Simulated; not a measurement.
The reference is SrB6 (space group Pm-3m, No. 221; a = 4.1726 Å).

Modification: every B is replaced by Tl; the structure is relaxed again.

Levels (PAW): PBEsol (420 eV, without spin-orbit coupling); PBEsol+SOC (420 eV, spin-orbit coupling included).

The geometry is relaxed with PBEsol.

| Property | Value |
|---|---|
| PBEsol pressure | 0.0 GPa |

Task: How does going to PBEsol+SOC change the pressure?

Result: The pressure goes from zero to -0.3 GPa.

Single points use the geometry relaxed with PBEsol. Differences between runs with and without spin-orbit coupling are approximate. Whether these cells are dynamically stable was not tested. As relaxed here, SrTl6 is a hypothetical phase, not in the database extracts checked. The runs without spin-orbit coupling are not spin-polarised. Gaps under 0.05 eV, about the width of the smearing, are given as zero.
